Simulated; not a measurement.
Response to strain in TiAl

Start from TiAl (space group P4/mmm, No. 123; a = 2.824 Å, c = 4.075 Å; relaxed with 0.1 eV smearing). Axes: x, y, z lie along a, b, c of the conventional cell.

Strains are applied to the cell and any free atomic positions relax; under biaxial strain the out-of-plane vector relaxes too.

Level of theory: plane-wave PAW DFT at the PBE level (unnamed code 420 eV), spin-orbit coupling left out, earlier PAW set.

Notes on the quantities. pressure: mean of the normal stresses, compression positive.

| change | shortest interatomic distance | pressure | space group |
|---|---|---|---|
| base | 2.824 Å | 0.0 GPa | P4/mmm (No. 123) |
| biaxial strain −4.36 %, plane normal [001], relaxed out of plane | 2.701 Å | [?] | P4/mmm (No. 123) |
| biaxial strain −2.66 %, plane normal [001], relaxed out of plane | 2.749 Å | 3.4 GPa | P4/mmm (No. 123) |
| biaxial strain +1.75 %, plane normal [001], relaxed out of plane | [?] | -1.8 GPa | P4/mmm (No. 123) |
| biaxial strain +2.58 %, plane normal [001], relaxed out of plane | 2.849 Å | [?] | P4/mmm (No. 123) |
| biaxial strain +3.37 %, plane normal [001], relaxed out of plane | 2.846 Å | [?] | P4/mmm (No. 123) |
| isotropic strain +0.81 % | 2.847 Å | -2.6 GPa | P4/mmm (No. 123) |
| isotropic strain +1.07 % | 2.854 Å | -3.4 GPa | P4/mmm (No. 123) |
| uniaxial strain ε_xx = +0.94 % | 2.824 Å | -1.0 GPa | Pmmm (No. 47) |
| tensor shear ε_yz = −3.64 % | 2.780 Å | 0.8 GPa | P2/m (No. 10) |

Question: Complete the table.

Answer: 
- biaxial strain −4.36 %, plane normal [001], relaxed out of plane, pressure: 5.8 GPa
- biaxial strain +1.75 %, plane normal [001], relaxed out of plane, shortest interatomic distance: 2.851 Å
- biaxial strain +2.58 %, plane normal [001], relaxed out of plane, pressure: -2.5 GPa
- biaxial strain +3.37 %, plane normal [001], relaxed out of plane, pressure: -3.0 GPa

Whether these cells are dynamically stable was not tested. All final runs are without spin polarisation.
